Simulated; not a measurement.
Functionals compared on OH on the 1x1 (100) surface of rock-salt TiC (cut with top plane C + Ti), one in a 2x2 cell, started at the site 'bridge C-Ti (span 2.2 Å)', in the program (plane waves, PAW). The structure was relaxed with PBE; the other rows are single points on it, each with its references at the same level. Cutoff 420 eV (500 eV for r2SCAN).

Host crystal: rock-salt TiC, a metal or without a clear band gap (PBE).

Set-up: 34 atoms, 6.6 Å thick at the start under the adsorbate (thin: gaps and levels are the slab's own); mesh 5x5x1; 0.1 eV smearing; dipole correction on; 16 atoms held, the rest relaxed; no symmetry held; no spin, no spin-orbit, no U, no dispersion correction. At the end it is bonded to Ti. In PBE it is, or lies within 0.03 eV of, the lowest of the starts that converged. These notes are the PBE run's. Adsorption energies are against H2O(g) − ½ H2(g). A negative adsorption energy means that the adsorbate is more stable on the surface than in its reference.

```json
[
 {"functional": "PBE", "adsorption energy (eV)": "0.57", "work function of the top face (eV)": "5.02", "change of the work function (eV)": "0.57", "rough cost of the single point": "–"},
 {"functional": "RPBE", "adsorption energy (eV)": "[?]", "work function of the top face (eV)": "[?]", "change of the work function (eV)": "[?]", "rough cost of the single point": "about 3 core-minutes (a rough figure)"},
 {"functional": "r2SCAN", "adsorption energy (eV)": "0.41", "work function of the top face (eV)": "5.16", "change of the work function (eV)": "0.65", "rough cost of the single point": "about 6 core-minutes (a rough figure)"}
]
```

Problem. What belongs in the gaps?

Solution. 
- RPBE, adsorption energy (eV): 0.65
- RPBE, work function of the top face (eV): 4.90
- RPBE, change of the work function (eV): 0.61

The program is a quantum-chemistry and plane-wave code.
